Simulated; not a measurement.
Starting structure for CO on the 1x1 (111) surface of fcc Cu, one in a 2x2 cell, started at the site 'bridge Cu-Cu (span 2.6 Å)'.

```
CELL_PARAMETERS angstrom
      5.13360     0.00000     0.00000
     -2.56680     4.44582     0.00000
      0.00000     0.00000    25.50000
ATOMIC_POSITIONS crystal
  Cu 0.16667 0.33333 0.37817
  Cu 0.16667 0.83333 0.37817
  Cu 0.66667 0.33333 0.37817
  Cu 0.66667 0.83333 0.37817
  Cu 0.33333 0.16667 0.45940
  Cu 0.33333 0.66667 0.45940
  Cu 0.83333 0.16667 0.45940
  Cu 0.83333 0.66667 0.45940
  Cu 0.00000 0.00000 0.54060
  Cu 0.00000 0.50000 0.54060
  Cu 0.50000 0.00000 0.54060
  Cu 0.50000 0.50000 0.54060
  Cu 0.16667 0.33333 0.62183
  Cu 0.16667 0.83333 0.62183
  Cu 0.66667 0.33333 0.62183
  Cu 0.66667 0.83333 0.62183
  C  0.16667 0.08333 0.71046
  O  0.16667 0.08333 0.75555
```

Calculation: PBE (plane waves to 420 eV, PAW).

Slab: 18 atoms, 6.2 Å thick at the start under the adsorbate (thin: gaps and levels are the slab's own); k 6x6x1, smearing 0.1 eV, dipole-corrected; 8 atoms held, the rest relaxed; symmetry of the start imposed; no spin, no spin-orbit, no U, no dispersion correction. Held atoms (counted from 1): 1, 2, 3, 4, 5, 6, 7, 8.

**Question.** Which atoms move most when this structure relaxes, how far, and what energy is gained?

**Answer.** the energy falls by 0.72 eV. At the end it is bonded to 3 Cu. In PBE it is, or lies within 0.03 eV of, the lowest of the starts that converged. Moves over a fifth of the largest (Å, atoms counted from 1):

| atom | Δx | Δy | Δz |
|---|---|---|---|
| C17 | 0.65 | 0.37 | -0.78 |
| O18 | 0.65 | 0.38 | -0.76 |

Path of the relaxation:

| step | E − E_final (eV) | largest force component (eV/Å) |
|---|---|---|
| 1 | 0.719 | 0.711 |
| 3 | 0.369 | 1.557 |
| 5 | 0.083 | 0.565 |
| 8 | 0.064 | 0.248 |
| 9 | 0.059 | 0.383 |
| 11 | 0.038 | 0.537 |
| 13 | 0.007 | 0.297 |
| 15 | 0.000 | 0.012 |
